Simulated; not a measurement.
```
CELL_PARAMETERS angstrom
      3.31285     0.00000     0.00000
     -1.65642     2.86901     0.00000
      0.00000     0.00000    27.10000
ATOMIC_POSITIONS crystal
  S  0.66667 0.33333 0.32851
  Ta 0.33333 0.66667 0.38646
  S  0.66667 0.33333 0.44399
  S  0.66667 0.33333 0.56538
  Ti 0.00000 0.00000 0.61870
  S  0.33333 0.66667 0.67246
```

Computed with PBE+D3(BJ) (plane waves to 420 eV, PAW). Scalar-relativistic, without spin–orbit coupling; the runs are not spin-polarised. Its k-point mesh 15×15×1, Fermi–Dirac width 0.05 eV. A dipole correction is on.

**Question.** Name the layers and their stacking, and give its binding.

**Answer.** TiS2 (1×1) on TaS2 (1×1), started at parallel, no shift (TaS2 trigonal-prismatic (1H); TiS2 octahedral (1T); facing S atop S, which symmetry holds and which is mostly a maximum against sliding; layers strained to one cell).
The step of the vacuum level across the stack (top less bottom) is -0.16 eV. The in-plane strain of TiS2 against the same sheet relaxed alone comes out as -1.8 % and the interaction energy of the frozen layers comes out as -23.3 meV/Å². The interaction energy without the D3 term at this geometry comes out as +4.0 meV/Å² and the work functions of the lower and upper faces is 5.95 and 5.79 eV.
